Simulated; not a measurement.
```
CELL_PARAMETERS angstrom
      0.00000    -3.02403     0.00000
     11.91985     0.00000    -2.87740
      0.01650     0.00000     5.76377
ATOMIC_POSITIONS crystal
  Al 0.00000 0.08909 0.79365
  Al 0.50000 0.58909 0.79365
  Al 0.00000 0.91091 0.20635
  Al 0.50000 0.41091 0.20635
  Ga 0.00000 0.65617 0.31368
  Ga 0.50000 0.15617 0.31368
  Ga 0.00000 0.34383 0.68632
  Ga 0.50000 0.84383 0.68632
  O  0.00000 0.15876 0.10027
  O  0.50000 0.65876 0.10027
  O  0.00000 0.84124 0.89973
  O  0.50000 0.34124 0.89973
  O  0.00000 0.17183 0.57043
  O  0.50000 0.67183 0.57043
  O  0.00000 0.82817 0.42957
  O  0.50000 0.32817 0.42957
  O  0.00000 0.48954 0.25460
  O  0.50000 0.98954 0.25460
  O  0.00000 0.51046 0.74540
  O  0.50000 0.01046 0.74540
```

The mixing enthalpy is taken against the end members in the beta-gallia type (which need not be the stable form of Al2O3), relaxed in the same cell and mesh.

Methods: PBE (plane waves to 420 eV, PAW); HSE06 (plane waves to 420 eV, PAW). Geometries and values that name no level are of the first. Scalar-relativistic, without spin–orbit coupling; PBE gaps are too small against experiment. Its k-point mesh 7×2×4, Fermi–Dirac width 0.01 eV. HSE06 ran on meshes of its own (5×2×3); its edges and gaps are taken over the mesh and over extra points off it, mostly where PBE has its edges.

Task: Give the composition and order of this alloy cell, and its volume, bond lengths, mixing enthalpy and gap.

Result: A 20-atom cell of (Ga,Al)2O3 started in the beta-gallia structure, site fractions Ga 0.500, Al 0.500, short-range order -0.25 in the first shell of the mixed sites (0 is random, a negative value favours unlike neighbours), space group C2/m at the end, an ordered arrangement that its symmetry holds. Al fills the tetrahedral sites and Ga the octahedral ones, the reverse of the real preference (Al favours octahedral sites), so the mixing enthalpy is that of an unfavourable order, not of the most stable one.
volume per atom: 10.40 Å³
Ga–O bonds: 2.024 Å on average, from 1.954 to 2.093 (24)
Al–O bonds: 1.787 Å on average, from 1.776 to 1.814 (16)
mixing enthalpy per site of the mixed sublattice: 47 meV
departure of the mean lattice parameter from Vegard's line: +0.3 %
PBE gap over the mesh and listed points off it: 3.16 eV
HSE06 gap (5×2×3 mesh): 4.96 eV
